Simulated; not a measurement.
**Step by step: reaction energy**

This concerns the reaction energy. Reaction: SnS2 (CdI2 type) → SnS (Pnma) + S (Fddd). The sign is products less reactants.

SnS (Pnma), 8 atoms in the cell. Conventional cell: a = 11.149 Å, b = 3.999 Å, c = 4.263 Å, α = 90.00°, β = 90.00°, γ = 90.00°.

SnS2 (CdI2 type, P-3m1), 3 atoms in the cell. Conventional cell: a = b = 3.669 Å, c = 5.806 Å, α = β = 90.00°, γ = 120.00°.

Setting: static, neutral cells (PAW) whose structures rest at the PBE+D3(BJ) level. The program runs with its PAW set soft_1. Other levels take these structures. The lattices are those relaxed with PBE+D3(BJ), so at other levels the solids can be strained, which adds to the spread. Larger cells are relaxed from a start prepared with the learned potential CHGNet, on a coarser mesh till forces fall under 0.03 eV/Å, which some starts already meet. The runs are scalar-relativistic, without spin-orbit coupling.

Total energies of the cells in eV, at zero smearing width. They compare only within one column; the weights balance every element.

```json
[
 {"cell": "SnS (Pnma)", "atoms": "8", "weight": "+8", "r2SCAN+D4": "-27782.91853", "RPBE": "-27756.87308"},
 {"cell": "S (Fddd)", "atoms": "32", "weight": "+1", "r2SCAN+D4": "-28989.13610", "RPBE": "-28976.20511"},
 {"cell": "SnS2 (CdI2 type)", "atoms": "3", "weight": "−32", "r2SCAN+D4": "-7852.16467", "RPBE": "-7844.93976"}
]
```

r2SCAN+D4: 8 × (-27782.91853) + (-28989.13610) − 32 × (-7852.16467) = 16.785 eV; dividing by 32 gives 0.52 eV.

RPBE: 8 × (-27756.87308) + (-28976.20511) − 32 × (-7844.93976) = 6.883 eV; dividing by 32 gives 0.22 eV.

What follows from the r2SCAN+D4 value: Per mole of the reaction as written, 0.525 eV × 96.485 = 50.7 kJ.
